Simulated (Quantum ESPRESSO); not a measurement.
Checking a run of Quantum ESPRESSO on a (001) slab of RbCl (cut from a parent of space group no. 225; 8 atoms in the cell). The aim is a self-consistent single point with DFT, LDA (PW92), plane waves, PseudoDojo standard norm-conserving (LDA) pseudopotentials.

Cell that was meant: a = 4.6792 Å, b = 6.6174 Å, c = 25.9261 Å, α = 90.00°, β = 90.00°, γ = 135.00°.

Part of the input:

```fortran
  ibrav = 0
  nat = 8
  ntyp = 2
  ecutwfc = 30
  occupations = 'smearing'
  smearing = 'fd'
  degauss = 0.0073499
```

Log, with long lists cut:

```
     Presently no symmetry can be used with electric field
     G-vector sticks info
     --------------------
   [... lines left out ...]

     Dense  grid:    85159 G-vectors     FFT dimensions: (  32,  45, 180)

     Initial potential from superposition of free atoms

     starting charge      63.9197, renormalised to      64.0000

     negative rho (up, down):  2.434E-04 0.000E+00

     Adding external electric field

     Computed dipole along edir(3) :
        Dipole               -0.0044 Ry au,         -0.0112 Debye
        Dipole field         -0.0000 Ry au,

        Potential amp.        0.0013 Ry
        Total length         46.5436 bohr
     Self-consistent Calculation

     iteration #  1     ecut=    30.00 Ry     beta= 0.30

     Threshold (ethr) on eigenvalues was too large:
     Diagonalizing with lowered threshold

     Adding external electric field

     Computed dipole along edir(3) :
        Dipole               -0.0025 Ry au,         -0.0063 Debye
        Dipole field         -0.0000 Ry au,

        Potential amp.        0.0008 Ry
        Total length         46.5436 bohr

     total energy              =    -349.11930438 Ry
     estimated scf accuracy    <       0.36799117 Ry

   [... lines left out ...]
        Dipole field         -0.0008 Ry au,

        Potential amp.        0.0743 Ry
        Total length         46.5436 bohr

     total energy              =    -349.04073055 Ry
     estimated scf accuracy    <          1.4E-09 Ry

     iteration # 29     ecut=    30.00 Ry     beta= 0.30

     Adding external electric field

     Computed dipole along edir(3) :
        Dipole               -0.2433 Ry au,         -0.6184 Debye
        Dipole field         -0.0008 Ry au,

        Potential amp.        0.0743 Ry
        Total length         46.5436 bohr
     End of self-consistent calculation

     the Fermi energy is    -0.1613 ev

!    total energy              =    -349.04073055 Ry
     estimated scf accuracy    <          7.1E-10 Ry
     smearing contrib. (-TS)   =      -0.00000000 Ry
     internal energy E=F+TS    =    -349.04073055 Ry

     electric field correction =       0.00019417 Ry

     convergence has been achieved in  29 iterations

     Forces acting on atoms (cartesian axes, Ry/au):

     atom    1 type  1   force =     0.00046755    0.00332104   -0.01218801
     atom    2 type  1   force =     0.00060803   -0.00123763    0.00424180
     atom    3 type  1   force =    -0.00014432    0.00139396   -0.00757015
     atom    4 type  1   force =     0.00603408    0.00901962   -0.01060385
     atom    5 type  2   force =    -0.00059052   -0.00490183    0.00320651
     atom    6 type  2   force =    -0.00095217    0.00208767    0.00798551
     atom    7 type  2   force =    -0.00131603   -0.00088653   -0.00200511
     atom    8 type  2   force =    -0.00410663   -0.00879630    0.01693331

     Total force =     0.030990     Total SCF correction =     0.000063

   JOB DONE.
```

### Question
Is this run sound? If not, what is wrong?

### Answer
The run is not sound. The fault is an energy in the wrong unit. A bare number is read in the key's own unit, and eV, Ry (13.6 eV) and Ha (27.2 eV) lie far apart, so the setting ends up far from the one that was meant. To fix it, convert the value to the unit that the key expects. The run converged in 29 iterations without an error; against the sound input the free energy rises by 214 meV/atom, the largest force moves little (0.494 to 0.502 eV/Å) and the gap on the mesh moves little (3.665 to 3.674 eV).

An input that runs soundly differs in these lines (not the only fix; some lines may just follow from the change or write a value another way):
```diff
-  ecutwfc = 30
+  ecutwfc = 60
```

With that input, the run converged in 29 iterations: free energy E − TS -4750.6553 eV; top of the valence band (on the code's own zero) -2.09 eV; gap on the k-point mesh 3.67 eV; largest force (vector length) 0.494 eV/Å (DFT, LDA (PW92), plane waves, PseudoDojo standard norm-conserving (LDA) pseudopotentials).

On the sound input: the starting cell comes from a database of computed structures (which also holds hypothetical and non-ambient phases and stackings), without a prior relaxation at this level. The slab is cut from that crystal, and its faces are unrelaxed. Its atoms were displaced at random. Spin polarisation is off, though cut faces can carry moments; a gap of a slab can lie between surface states.
